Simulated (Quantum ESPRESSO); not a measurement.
Worked example: self-consistent single point of BaO₃ (Pmc2_1, 8 atoms in the cell) in Quantum ESPRESSO.

Method of the run: PBEsol, GBRV 1.5 ultrasoft (PBESOL) pseudopotentials (plane waves; Quantum ESPRESSO).

```
BaO3
1.0
    3.55688     0.00000     0.00000
    0.00000     5.28259     0.00000
    0.00000     0.00000     7.70828
Ba O
2 6
Cartesian
  1.77844   1.74167   7.58340
  1.77844   3.54092   3.72926
  1.77844   0.86233   4.81205
  1.77844   4.42026   0.95791
  0.00000   4.70182   0.50805
  0.00000   0.58077   4.36219
  0.00000   2.30110   1.95651
  0.00000   2.98149   5.81065
```

Reference input (self-consistent single point, DFT, PBEsol, plane waves, GBRV 1.5 ultrasoft (PBESOL) pseudopotentials): ecutwfc = 40 Ry; ecutrho = 200 Ry; occupations = smearing; smearing = gaussian; degauss = 0.0073499 Ry; potentials = {Ba: ba_pbesol_v1.uspp.F.UPF, O: o_pbesol_v1.2.uspp.F.UPF}; K_POINTS = automatic 7 4 3 0 0 0; conv_thr = 1e-10 Ry. This run's input differs from it in these lines:

```diff
@@ -36,3 +36,3 @@
 K_POINTS {automatic}
-7 4 3  0 0 0
+12 8 6  0 0 0
```

Output (repeated stretches shortened):

```
     Self-consistent Calculation

     iteration #  1     ecut=    40.00 Ry     beta= 0.70

     negative rho (up, down):  1.841E-01 0.000E+00

     total energy              =    -331.36655352 Ry
     estimated scf accuracy    <       2.55122166 Ry

     iteration #  2     ecut=    40.00 Ry     beta= 0.70

     negative rho (up, down):  1.815E-01 0.000E+00

     total energy              =    -330.89453502 Ry
     estimated scf accuracy    <      39.94140759 Ry

     iteration #  3     ecut=    40.00 Ry     beta= 0.70

     negative rho (up, down):  1.807E-01 0.000E+00

     total energy              =    -333.00511925 Ry
     estimated scf accuracy    <       1.66038597 Ry

   [... 10 blocks of this kind left out ...]

     iteration # 14     ecut=    40.00 Ry     beta= 0.70

     negative rho (up, down):  1.778E-01 0.000E+00

     total energy              =    -333.14052322 Ry
     estimated scf accuracy    <          4.1E-09 Ry

     iteration # 15     ecut=    40.00 Ry     beta= 0.70

     negative rho (up, down):  1.778E-01 0.000E+00
     End of self-consistent calculation

     Number of k-points >= 100: set verbosity='high' to print the bands.

     the Fermi energy is     4.1676 ev

!    total energy              =    -333.14052322 Ry
     estimated scf accuracy    <          8.6E-11 Ry
     smearing contrib. (-TS)   =      -0.00450746 Ry
     internal energy E=F+TS    =    -333.13601576 Ry

     convergence has been achieved in  15 iterations

     negative rho (up, down):  1.778E-01 0.000E+00

     Forces acting on atoms (cartesian axes, Ry/au):

     atom    1 type  1   force =     0.00000000    0.01796643    0.00536516
     atom    2 type  1   force =    -0.00000000   -0.01796643    0.00536516
     atom    3 type  2   force =     0.00000000    0.00214121   -0.00365148
     atom    4 type  2   force =     0.00000000   -0.00214121   -0.00365148
   [... lines left out ...]
     Total force =     0.028575     Total SCF correction =     0.000005
   [... lines left out ...]

     negative rho (up, down):  1.778E-01 0.000E+00
          total   stress  (Ry/bohr**3)                   (kbar)     P=      -99.75
  -0.00095569   0.00000000   0.00000000         -140.59        0.00        0.00
   0.00000000  -0.00046654   0.00000000            0.00      -68.63        0.00
   0.00000000   0.00000000  -0.00061201            0.00        0.00      -90.03

   JOB DONE.
```

The run converged in 15 iterations. Against the reference run the free energy drops by 3.0 meV/atom, the pressure stays near -9.97 GPa while the xx stress (positive for compression) goes from -14.40 to -14.06 GPa and the largest force goes from 0.505 to 0.482 eV/Å.

The starting cell comes from a database of computed structures (which also holds hypothetical and non-ambient phases and stackings), without a prior relaxation at this level. Its lattice was rescaled by a random factor within 2.5 % of one. With a pressure of about -10 GPa the cell is away from its equilibrium volume at this level. The run gives no clean gap (levels at the Fermi energy touch, overlap or are partly filled at this smearing), which alone does not show that the compound is a metal. The run was made without spin polarisation; a magnetic state, which is possible in so oxygen-rich a compound, was not tried and could lie lower and change the levels at the Fermi energy.

Cost on one core of a shared machine: roughly 8 min.
